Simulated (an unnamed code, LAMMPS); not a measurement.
Crystalline Si, 1000 atoms, one frame of classical dynamics at 800 K, cell scaled from the potential's lattice parameter to the PBE one and held

Cell 27.35 × 27.35 × 27.35 Å, Si1000, 1000 atoms. Prepared with modified Tersoff potential of Kumagai et al. (Si.tersoff.mod) (LAMMPS): 30 ps at 800 K at fixed volume, last frame. 

Method: PBE, support functions at accuracy medium on the grid of 420 eV (PAW; the unnamed code).

Basis: localised support functions (accuracy medium) on a full density matrix. k-points: zone centre alone; occupations: Fermi-Dirac, 0.069 eV; spin polarisation not allowed. No spin-orbit coupling.

```
Item                                                                                                                                                               Value
------------------------------------------------------------------------------------------------------  ----------------------------------------------------------------
energy of this one frame (with the electrons' smearing term) over the static perfect crystal, per atom                                                       84 meV/atom
Kohn-Sham gap of the cell on its k-mesh                                                                                                                          0.38 eV
coordination (neighbours within 2.755 Å)                                                                                                                  100.0 % 4-fold
Si-Si bonds, mean ± spread                                                                                                                               2.377 ± 0.079 Å
bond angles, mean ± spread                                                                                                                                 109.3° ± 4.9°
pressure (static part)                                                                                                                                          0.37 GPa
cost of the final run                                                                                   about 2.2 core-hours (a rough figure), 12 SCF iterations, 19 GiB
```
